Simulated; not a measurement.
# How far PBE and r2SCAN part for La, biaxial strain +2.05 %, plane normal [001], relaxed out of plane

Consider La (space group P6_3/mmc, No. 194; a = 3.769 Å, c = 12.114 Å; relaxed with 0.1 eV smearing). Axes: x lies along a and z along c of the hexagonal cell.

(Cell as relaxed with PBE.)

Levels (PAW): PBE (420 eV, no spin-orbit coupling); r2SCAN (500 eV, without spin-orbit coupling).

Each level relaxes its own structure.

| base | PBE | r2SCAN |
|---|---|---|
| volume per atom | 37.27 Å³ | 37.40 Å³ |
| lattice parameter a | 3.769 Å | 3.784 Å |
| band gap | zero | zero |

Modification: biaxial strain +2.05 %, plane normal [001], relaxed out of plane (Cartesian); in-plane vectors clamped, the third vector and the atoms free.

```json
[
 {"quantity": "pressure (mean of the normal stresses, compression positive)", "PBE": "-0.8 GPa", "r2SCAN": "-0.7 GPa"},
 {"quantity": "out-of-plane strain", "PBE": "-0.76 %", "r2SCAN": "-0.82 %"},
 {"quantity": "shortest interatomic distance", "PBE": "3.737 Å", "r2SCAN": "3.731 Å"}
]
```

PBE's out-of-plane strain lies 0.06 % above r2SCAN's; PBE's shortest interatomic distance lies 0.006 Å above r2SCAN's (0.2 %). Neither difference is resolved: going from a 14×14×4 k-mesh with 0.05 eV smearing to the 18×18×5 mesh with 0.1 eV used here moves PBE's unstrained c from 12.081 to 12.114 Å, so the two levels agree within the numerical scatter. Neither level is exact; r2SCAN is the comparison here, not a measurement.

Stability against distortions was not tested.
